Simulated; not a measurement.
Consider a 16-atom cell of (Mo,W)N started in the WC type structure, site fractions Mo 0.500, W 0.500, short-range order -0.50 in the first shell of the mixed sites (0 is random, a negative value favours unlike neighbours), space group Imm2 at the end, an ordered arrangement that its symmetry holds. Its start:

```xyz
16
Lattice="-2.8772 4.9769 0.0000 -2.8772 -4.9769 0.0000 2.8772 0.0000 5.7672" Properties=species:S:1:pos:R:3 pbc="T T T"
W     -1.4386    -2.4990     0.0000
Mo    -1.4386    -2.4781     2.8836
Mo    -2.8772     0.0104     0.0000
W     -2.8772    -0.0105     2.8836
Mo     0.0000     0.0104     0.0000
W      0.0000    -0.0105     2.8836
W     -1.4386     2.4779     0.0000
Mo    -1.4386     2.4988     2.8836
N     -2.8772     3.3180     1.4138
N      0.0000    -1.6589     4.3534
N     -1.4386     0.8295     1.4698
N     -1.4386     0.8295     4.2974
N     -4.3158     0.8295     1.4698
N      1.4386     0.8295     4.2974
N     -2.8772    -1.6589     1.4138
N      0.0000     3.3180     4.3534
```

The mixing enthalpy is taken against the end members in the WC type type (which need not be the stable form of MoN and WN), relaxed in the same cell and mesh.

Method: PBE (plane waves to 420 eV, PAW). Spin–orbit coupling is left out; the runs are not spin-polarised; with elements this heavy it can move edges by tenths of an eV. Its k-point mesh 7×7×6, Fermi–Dirac width 0.05 eV.

```csv
end member,weight,volume per atom (Å³)
MoN,0.500,10.18
WN,0.500,10.34
```

### Question
Predict the alloy's volume, bond lengths and mixing enthalpy.

### Answer
The volume per atom is 10.27 Å³ and the N–W bonds comes out as 2.188 Å on average, from 2.173 to 2.218 (24). The Mo–N bonds is 2.201 Å on average, from 2.171 to 2.216 (24) and the mixing enthalpy per site of the mixed sublattice is -32 meV. The departure of the mean lattice parameter from Vegard's line is under 0.15 %, inside the noise of the relaxations.
